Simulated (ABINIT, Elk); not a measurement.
An ABINIT input for a self-consistent single point of Cs (Fm-3m, 1 atom in the cell) (DFT, PBE, plane waves, norm-conserving pseudopotentials (PseudoDojo nc-sr-05 PBE standard)):

```
# Cs, PseudoDojo nc-sr-05 PBE standard
pp_dirpath "./"
pseudos "Cs.upf"
acell 3*1.0
rprim
         0.0000000000    7.4612717983    7.4612717983
         7.4612717983    0.0000000000    7.4612717983
         7.4612717983    7.4612717983    0.0000000000
natom 1
ntypat 1
znucl 55
typat 1
xred    0.0000000000    0.0000000000    0.0000000000
ecut 680 eV
ixc 11
occopt 7
tsmear 0.00999582
nband 10
kptopt 1
ngkpt 10 10 10
nshiftk 1
shiftk 0 0 0
nstep 100
tolvrs 1.0e-12
prtwf 0
prtden 0
prtvol 1
enunit 1
```

Task: Give the Elk input for the same structure, mesh, smearing and functional.

Result: This is the input that was run; spellings and numerical settings could be chosen otherwise.

```
tasks
  0

xctype
  20

rgkmax
  8.0

gmaxvr
  14.0

nxlo
  2

lorbcnd
  .true.

lmaxi
  2

stype
  0

swidth
  0.00999582

maxscl
  100

scale
  10.55183177

avec
    0.0000000000    0.7071067812    0.7071067812
    0.7071067812    0.0000000000    0.7071067812
    0.7071067812    0.7071067812    0.0000000000

sppath
  'species/'

atoms
  1
  'Cs.in'
  1
  0.0000000000  0.0000000000  0.0000000000    0.0 0.0 0.0

ngridk
  10 10 10
```

Basis, cutoffs, solver keys and any potentials are the target program's own. This input uses DFT, PBE, all-electron FP-LAPW, Elk's shipped species files, APW+lo basis with extra local orbitals.

The starting cell comes from a database of computed structures (which also holds hypothetical and non-ambient phases and stackings), without a prior relaxation at this level.
